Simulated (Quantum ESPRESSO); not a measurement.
A self-consistent single point of bcc Cs with every second atom taken out (1 atom in the cell) with Quantum ESPRESSO.

Level of theory: PBEsol, PseudoDojo standard norm-conserving (PBESOL) pseudopotentials (plane waves; Quantum ESPRESSO).

The change in words: 2 x 1 x 1 supercell, one Cs atom taken out, nothing relaxed; K_POINTS: automatic 8 8 8 0 0 0 → automatic 4 8 8 0 0 0. Reference geometry:
```yaml
crystal:
  lattice:
    - [-3.03475, 3.03475, 3.03475]
    - [3.03475, -3.03475, 3.03475]
    - [3.03475, 3.03475, -3.03475]
  atoms:
    - { symbol: Cs, position: [0.00000, 0.00000, 0.00000] }
```

Reference input (self-consistent single point, DFT, PBEsol, plane waves, PseudoDojo standard norm-conserving (PBESOL) pseudopotentials): ecutwfc = 50 Ry; occupations = smearing; smearing = gauss; degauss = 0.0073499 Ry; potentials = {Cs: Cs.upf}; K_POINTS = automatic 8 8 8 0 0 0; conv_thr = 1e-08 Ry. This run's input differs from it in these lines:

```diff
@@ -24,7 +24,7 @@
 ATOMIC_POSITIONS crystal
-Cs    0.00000000    0.00000000    0.00000000
+Cs    0.50000000    0.00000000    0.00000000
 K_POINTS automatic
-8 8 8  0 0 0
+4 8 8  0 0 0
 CELL_PARAMETERS bohr
-  -5.73484636     5.73484636     5.73484636
+ -11.46969271    11.46969271    11.46969271
    5.73484636    -5.73484636     5.73484636
```

The program printed (abridged):

```
     Self-consistent Calculation

     iteration #  1     ecut=    50.00 Ry     beta= 0.70

---- Real-time Memory Report at c_bands before calling an iterative solver
           139 MiB given to the printing process from OS
           112 MiB allocation reported by mallinfo(arena+hblkhd)
------------------

     Threshold (ethr) on eigenvalues was too large:
     Diagonalizing with lowered threshold

---- Real-time Memory Report at c_bands before calling an iterative solver
           147 MiB given to the printing process from OS
           114 MiB allocation reported by mallinfo(arena+hblkhd)
------------------
   [... lines left out ...]

---- Real-time Memory Report at c_bands before calling an iterative solver
           172 MiB given to the printing process from OS
           146 MiB allocation reported by mallinfo(arena+hblkhd)
------------------

     total energy              =     -46.72474004 Ry
     estimated scf accuracy    <       0.00000003 Ry

     iteration #  6     ecut=    50.00 Ry     beta= 0.70

---- Real-time Memory Report at c_bands before calling an iterative solver
           174 MiB given to the printing process from OS
           148 MiB allocation reported by mallinfo(arena+hblkhd)
------------------
     End of self-consistent calculation

     the Fermi energy is     0.1913 ev

!    total energy              =     -46.72474009 Ry
     estimated scf accuracy    <          9.3E-09 Ry
     smearing contrib. (-TS)   =      -0.00044560 Ry
     internal energy E=F+TS    =     -46.72429449 Ry

     convergence has been achieved in   6 iterations

     Forces acting on atoms (cartesian axes, Ry/au):

     atom    1 type  1   force =     0.00000000    0.00000000    0.00000000

     Total force =     0.000000     Total SCF correction =     0.000000

          total   stress  (Ry/bohr**3)                   (kbar)     P=       -0.98
  -0.00001319   0.00000000   0.00000000           -1.94        0.00        0.00
   0.00000000  -0.00000341  -0.00000262            0.00       -0.50       -0.39
   0.00000000  -0.00000262  -0.00000341            0.00       -0.39       -0.50

   JOB DONE.
```

The run converged in 6 iterations. Against the reference run the free energy rises by 231 meV/atom. The supercell has only two sites, so half of the crystal is empty: every second (011) plane is missing. The rise is that of pulling the crystal apart into single layers, not the formation energy of an isolated vacancy, which needs a much larger supercell.

The starting cell has typed, rounded lattice constants, without a prior relaxation at this level. Its lattice was rescaled by up to half a per cent.

Cost on one core of a shared machine: roughly 70 s.
